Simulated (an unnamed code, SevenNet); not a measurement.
For SrBrF (P4/nmm, No. 129; start mp-23024), the machine-learned potential SevenNet-0 (trained on PBE and PBE+U data) gives:

| Item | Value |
|---|---|
| lattice parameter a | 4.256 Å |
| lattice parameter c | 7.518 Å |

Problem. What does PBEsol (unnamed code, plane waves, PAW) give for the same quantities?

Solution. 
- lattice constant a: 4.176 Å (decreases by 1.9 %)
- lattice parameter c: 7.302 Å (falls by 2.9 %)

Changes are worked out from the printed values.

Unless a cell is named, each level is at its own relaxed cell (SevenNet-0 22.69, PBEsol 21.22 Å³/atom).

Caveats: the relaxation could not lower the start's symmetry, so the cell can be a saddle point above a distorted one (SevenNet-0, PBEsol). The unnamed code's density-functional and Hartree–Fock values are scalar-relativistic unless marked +SOC, with PAW data made under PBE.

A start named mp-… is a Materials Project structure, which can be a computed phase never made.
